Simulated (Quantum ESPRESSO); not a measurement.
A self-consistent single point of the (001) slab of Zr (cut from a parent of space group no. 194; 4 atoms in the cell) with Quantum ESPRESSO.

Method: PBE, PseudoDojo fully relativistic norm-conserving (PBE) pseudopotentials, run without spin–orbit coupling (plane waves; Quantum ESPRESSO 7.5).

```
CELL_PARAMETERS angstrom
      3.26900     0.00000     0.00000
     -1.63450     2.83104     0.00000
      0.00000     0.00000    21.76890
ATOMIC_POSITIONS crystal
  Zr 0.00000 0.00000 0.67844
  Zr 0.00000 0.00000 0.44052
  Zr 0.33333 0.66667 0.32156
  Zr 0.66667 0.33333 0.55948
```

Reference input (self-consistent single point, DFT, PBE, plane waves, SSSP 1.1.2 efficiency (PBE) pseudopotentials): ecutwfc = 40 Ry; ecutrho = 320 Ry; occupations = smearing; smearing = cold; degauss = 0.019992 Ry; potentials = {Zr: Zr_pbe_v1.uspp.F.UPF}; K_POINTS = automatic 9 9 1 0 0 0; conv_thr = 1e-11 Ry; mixing_beta = 0.5. This run's input differs from it in these lines:

```diff
@@ -14,4 +14,3 @@
  ntyp = 1
- ecutwfc = 40
- ecutrho = 320
+ ecutwfc = 70
  occupations = 'smearing'
@@ -25,3 +24,3 @@
 ATOMIC_SPECIES
-Zr    91.2240  Zr_pbe_v1.uspp.F.UPF
+Zr    91.2240  Zr.upf
 ATOMIC_POSITIONS {crystal}
```

Output, abridged:

```
     Self-consistent Calculation

     iteration #  1     ecut=    70.00 Ry     beta= 0.50

     total energy              =    -402.38334653 Ry
     estimated scf accuracy    <       3.60672841 Ry

     iteration #  2     ecut=    70.00 Ry     beta= 0.50

     total energy              =    -400.82984014 Ry
     estimated scf accuracy    <     132.25397466 Ry

     iteration #  3     ecut=    70.00 Ry     beta= 0.50

     total energy              =    -404.30839582 Ry
     estimated scf accuracy    <      30.83228524 Ry

   [... 20 blocks of this kind left out ...]

     iteration # 24     ecut=    70.00 Ry     beta= 0.50

     total energy              =    -404.81706443 Ry
     estimated scf accuracy    <          1.5E-11 Ry

     iteration # 25     ecut=    70.00 Ry     beta= 0.50
     End of self-consistent calculation

     the Fermi energy is     4.4545 ev

!    total energy              =    -404.81706443 Ry
     estimated scf accuracy    <          2.1E-12 Ry
     smearing contrib. (-TS)   =      -0.00405214 Ry
     internal energy E=F+TS    =    -404.81301229 Ry

     convergence has been achieved in  25 iterations

     Forces acting on atoms (cartesian axes, Ry/au):

     atom    1 type  1   force =     0.00000000    0.00000000   -0.02013595
     atom    2 type  1   force =     0.00000000    0.00000000   -0.02329655
     atom    3 type  1   force =     0.00000000    0.00000000    0.02017193
     atom    4 type  1   force =     0.00000000    0.00000000    0.02326056

     Total force =     0.043545     Total SCF correction =     0.000005

          total   stress  (Ry/bohr**3)                   (kbar)     P=      -26.41
  -0.00020235   0.00000000   0.00000000          -29.77        0.00        0.00
   0.00000000  -0.00020235   0.00000000            0.00      -29.77        0.00
   0.00000000   0.00000000  -0.00013397            0.00        0.00      -19.71

   JOB DONE.
```

The run converged in 25 iterations. Against the reference run the largest force stays at 0.599 eV/Å.

The starting cell was generated: these elements placed on a structure prototype, without a prior relaxation; here the layers are stacked as in double-hcp (ABAC), not as in zirconium's own hcp phase (ABAB). The slab is cut from that crystal, and its faces are unrelaxed. Its lattice was rescaled in the plane by a random factor within 2.5 % of one. The two faces of this cut differ, and no dipole correction was used.

Cost on one core of a shared machine: roughly 3 min.
